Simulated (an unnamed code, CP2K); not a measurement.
A CP2K input for a self-consistent single point of InH (P6_3mc, 4 atoms in the cell) (DFT LDA (Pade form), GPW, DZVP-MOLOPT-SR-GTH basis, GTH-PADE potentials (GTH_POTENTIALS)):

```
&GLOBAL
  PROJECT scf
  RUN_TYPE ENERGY_FORCE
  PRINT_LEVEL LOW
&END GLOBAL
&FORCE_EVAL
  METHOD Quickstep
  STRESS_TENSOR ANALYTICAL
  &DFT
    BASIS_SET_FILE_NAME BASIS_MOLOPT
    POTENTIAL_FILE_NAME GTH_POTENTIALS
    &QS
      METHOD GPW
      EPS_DEFAULT 1E-10
    &END QS
    &MGRID
      CUTOFF 500
      REL_CUTOFF 50
      NGRIDS 5
    &END MGRID
    &SCF
      SCF_GUESS ATOMIC
      EPS_SCF 1E-6
      MAX_SCF 100
      ADDED_MOS 6
      &DIAGONALIZATION
        ALGORITHM STANDARD
      &END DIAGONALIZATION
      &MIXING
        METHOD BROYDEN_MIXING
        ALPHA 0.3
        NBUFFER 10
        BETA 1.5
      &END MIXING
      &SMEAR ON
        METHOD GAUSSIAN
        SIGMA [eV] 0.136
      &END SMEAR
    &END SCF
    &KPOINTS
      SCHEME MONKHORST-PACK 8 8 4
      GAMMA_CENTERED T
    &END KPOINTS
    &XC
      &XC_FUNCTIONAL PADE
      &END XC_FUNCTIONAL
    &END XC
    &PRINT
      &MO
        EIGENVALUES T
        OCCUPATION_NUMBERS T
        NDIGITS 8
        FILENAME mo
        &EACH
          QS_SCF 0
        &END EACH
        ADD_LAST NUMERIC
      &END MO
      &MULLIKEN OFF
      &END MULLIKEN
    &END PRINT
  &END DFT
  &SUBSYS
    &CELL
      ABC 3.43086000 3.43086007 6.74451000
      ALPHA_BETA_GAMMA 90.00000000 90.00000000 119.99999931
      PERIODIC XYZ
    &END CELL
    &COORD
      SCALED
      In       0.33333300     0.66666700     0.34358000
      In       0.66666700     0.33333300     0.84358000
      H        0.33333300     0.66666700     0.03142000
      H        0.66666700     0.33333300     0.53142000
    &END COORD
    &KIND In
      BASIS_SET DZVP-MOLOPT-SR-GTH-q13
      POTENTIAL GTH-PADE-q13
    &END KIND
    &KIND H
      BASIS_SET DZVP-MOLOPT-SR-GTH-q1
      POTENTIAL GTH-PADE-q1
    &END KIND
  &END SUBSYS
  &PRINT
    &FORCES ON
    &END FORCES
    &STRESS_TENSOR ON
    &END STRESS_TENSOR
  &END PRINT
&END FORCE_EVAL
```

Task: Translate this input to the unnamed code.

Result: This is the input that was run; spellings and numerical settings could be chosen otherwise.

Unnamed-code input:
```yaml
# InH
crystal:
  lattice:
    - [3.430860, 0.000000, 0.000000]
    - [-1.715430, 2.971212, 0.000000]
    - [0.000000, 0.000000, 6.744510]
  atoms:
    - { symbol: In, position: [0.333333, 0.666667, 0.343580] }
    - { symbol: In, position: [0.666667, 0.333333, 0.843580] }
    - { symbol: H, position: [0.333333, 0.666667, 0.031420] }
    - { symbol: H, position: [0.666667, 0.333333, 0.531420] }
kpoints:
  mp_grid:
    grid: [8, 8, 4]
hamiltonian:
  xc: lda
  pseudopotentials:
    paw: { folder: ./paw }
    kind: paw
scf:
  occupations:
    method: gaussian
    width: 0.136
output:
  forces: true
  eigenvalues: true
  stress: true
```

Basis settings and potentials, where a program has them, do not carry over. This input uses DFT, LDA (PW92), plane waves, PAW files made with PBE. LDA parametrisations can differ slightly between programs.

The starting cell comes from a database of computed structures (which also holds hypothetical and non-ambient phases and stackings), without a prior relaxation at this level.
